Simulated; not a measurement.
Reference: BP (F-43m), r2SCAN with spin-orbit coupling, rigid bands (plane waves, PAW); axes and stresses refer to this cell.

```xyz
2
Lattice="0.0000 2.2683 2.2683 2.2683 0.0000 2.2683 2.2683 2.2683 0.0000" Properties=species:S:1:pos:R:3 pbc="T T T"
B      0.0000     0.0000     0.0000
P      1.1341     1.1341     1.1341
```

The Seebeck coefficient, p-type 1e19 cm⁻³ is 317 μV/K and the Seebeck coefficient, n-type 1e19 cm⁻³ is -335 μV/K. The band gap is 1.40 eV.

| Change | Seebeck coefficient, p-type 1e19 cm⁻³ | Seebeck coefficient, n-type 1e19 cm⁻³ | band gap |
|---|---|---|---|
| biaxial stress xx = yy = 2 GPa (compression positive) | 294 μV/K | -308 μV/K | 1.33 eV |
| uniaxial stress along [111] of -2 GPa (compression positive) | 309 μV/K | -336 μV/K | 1.39 eV |
| uniaxial stress along [111] of 1 GPa (compression positive) | [?] | -336 μV/K | 1.39 eV |
| uniaxial stress zz = -1 GPa (compression positive) | 310 μV/K | -322 μV/K | 1.38 eV |
| uniaxial stress zz = -2 GPa (compression positive) | [?] | -307 μV/K | 1.35 eV |
| uniaxial stress zz = 1 GPa (compression positive) | [?] | -320 μV/K | 1.35 eV |

### Question
Fill in the missing entries.

### Answer

- uniaxial stress along [111] of 1 GPa (compression positive), Seebeck coefficient, p-type 1e19 cm⁻³: 315 μV/K
- uniaxial stress zz = -2 GPa (compression positive), Seebeck coefficient, p-type 1e19 cm⁻³: 294 μV/K
- uniaxial stress zz = 1 GPa (compression positive), Seebeck coefficient, p-type 1e19 cm⁻³: 310 μV/K

Seebeck coefficients are for the stated density at 300 K, with one relaxation time for all states and whether or not that doping can be reached. Stresses and pressures are the targets of the relaxation.  The structure type is held under load, also where the real crystal would transform.
